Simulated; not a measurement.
Start of a relaxation of (Si)1/(Ge)2 zinc blende (111) superlattice on Si:

```yaml
crystal:
  lattice:
    - [3.86787, 0.00000, 0.00000]
    - [-1.93394, 3.34968, 0.00000]
    - [0.00000, 0.00000, 10.04359]
  atoms:
    - { symbol: Si, position: [0.00000, 0.00000, 0.00000] }
    - { symbol: Si, position: [0.00000, 0.00000, 0.23583] }
    - { symbol: Ge, position: [0.33333, 0.66667, 0.31798] }
    - { symbol: Ge, position: [0.33333, 0.66667, 0.57507] }
    - { symbol: Ge, position: [0.66667, 0.33333, 0.66076] }
    - { symbol: Ge, position: [0.66667, 0.33333, 0.91785] }
```

These are PBE (plane waves to 420 eV, PAW) values and carry that method's errors. No spin–orbit coupling. Its k-point mesh 9×9×3, Fermi–Dirac width 0.01 eV.

Held fixed: cell quantities a, b, angles; free forces relaxed under 0.02 eV/Å.

Task: What does it relax into, and how much energy is released?

Result: The energy falls by 0.064 eV, and the end has space group P-3m1, which the start had and the run cannot lower.

```yaml
crystal:
  lattice:
    - [3.86787, 0.00000, 0.00000]
    - [-1.93394, 3.34968, 0.00000]
    - [0.00000, 0.00000, 9.90412]
  atoms:
    - { symbol: Si, position: [0.00000, 0.00000, 0.99878] }
    - { symbol: Si, position: [0.00000, 0.00000, 0.23705] }
    - { symbol: Ge, position: [0.33333, 0.66667, 0.32192] }
    - { symbol: Ge, position: [0.33333, 0.66667, 0.57220] }
    - { symbol: Ge, position: [0.66667, 0.33333, 0.66363] }
    - { symbol: Ge, position: [0.66667, 0.33333, 0.91391] }
```
